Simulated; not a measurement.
H on the 1x1 (100) surface of rock-salt TiN (cut with top plane N + Ti), one in a 2x2 cell: adsorption energies (eV for each) against ½ H2(g) (plane waves, PAW). Structures relaxed with PBE; the other functionals are single points on them, with slab and gas at the same level. No dispersion, zero-point or thermal terms. Rows are starts at which the adsorbate stayed (symmetry kept H from moving sideways there, so a row need not be a local minimum); left out, since it moved away, changed or didn't bind there, or the run didn't converge: bridge N-Ti (span 2.1 Å).

Host crystal: rock-salt TiN, a metal or without a clear band gap (PBE).

Model: 33-atom slab, 6.5 Å thick at the start under the adsorbate (thin: gaps and levels are the slab's own), 5x5x1 mesh, Fermi-Dirac 0.1 eV, dipole correction, 16 atoms held, the rest relaxed; each run with such symmetry as its start has; no spin, no spin-orbit, no U, no dispersion correction.

| site | PBE | RPBE | r2SCAN |
|---|---|---|---|
| top N | 0.60 | 0.67 | [?] |
| top Ti | 0.33 | 0.36 | [?] |
| hollow N-N-Ti-Ti | 0.79 | 0.88 | [?] |

Fill in the missing entries.


- top N, r2SCAN: 0.74
- top Ti, r2SCAN: 0.16
- hollow N-N-Ti-Ti, r2SCAN: 0.71

RPBE moves the energies by 0.06 eV on average against PBE and puts 'top Ti' lowest, as PBE does. r2SCAN raises 'top N' and lowers the other two against PBE, and puts 'top Ti' lowest, as PBE does.

The program is a code for electronic structure.
